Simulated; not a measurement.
Given:

```xyz
3
Lattice="0.0000 3.5205 3.4853 3.5205 0.0000 3.4853 3.5205 3.5205 0.0000" Properties=species:S:1:pos:R:3 pbc="T T T"
Sr     0.0000     0.0000     0.0000
Cl     1.7603     1.7603     1.7426
Cl     5.2808     5.2808     5.2279
```

No spin polarisation.

Level of theory: PBE, PAW, 420 eV (without spin-orbit coupling). Settings: 8×8×8 k-points, 0.05 eV Fermi–Dirac smearing.

**Question.** Estimate the band gap.

**Answer.** 5.23 eV.

**Question.** Predict the gap character.

**Answer.** Indirect, M → Γ.

**Question.** What is the computed smallest direct gap?

**Answer.** 5.47 eV.

The cells carry an imposed strain or load. Whether these cells are dynamically stable was not tested. The cell was made from SrCl2 in the fluorite structure (space group Fm-3m, No. 225) by this change: uniaxial strain ε_zz = −1.00 %.
